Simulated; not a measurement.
The structure below was relaxed with r2SCAN (PAW, no spin-orbit coupling).

Space group Fd-3m, origin choice 1 (No. 227); a = 5.6492 Å, b = 5.6492 Å, c = 5.6492 Å, α = 90.00°, β = 90.00°, γ = 90.00°

```tsv
atom	site	symmetry	x	y	z
Mo	8b	-43m	0.5000	0.5000	0.5000
```

Q: Write out a cell with all atoms.

A: 
```cif
data_Mo8
_chemical_formula_sum 'Mo8'
_space_group_name_H-M_alt 'P 1'
_space_group_IT_number 1
_cell_length_a 5.64921
_cell_length_b 5.64921
_cell_length_c 5.64921
_cell_angle_alpha 90.000
_cell_angle_beta 90.000
_cell_angle_gamma 90.000
loop_
_space_group_symop_operation_xyz
  'x, y, z'
loop_
_atom_site_label
_atom_site_type_symbol
_atom_site_fract_x
_atom_site_fract_y
_atom_site_fract_z
_atom_site_occupancy
Mo1 Mo 0.00000 0.00000 0.50000 1
Mo2 Mo 0.25000 0.75000 0.25000 1
Mo3 Mo 0.00000 0.50000 0.00000 1
Mo4 Mo 0.25000 0.25000 0.75000 1
Mo5 Mo 0.50000 0.00000 0.00000 1
Mo6 Mo 0.75000 0.75000 0.75000 1
Mo7 Mo 0.50000 0.50000 0.50000 1
Mo8 Mo 0.75000 0.25000 0.25000 1
```
This is the conventional cell.

This is a hypothetical phase, made by putting Mo in place of C in diamond; molybdenum itself is body-centred cubic. It was relaxed in the symmetry of its start and not tested for stability. No spin polarisation for Mo.
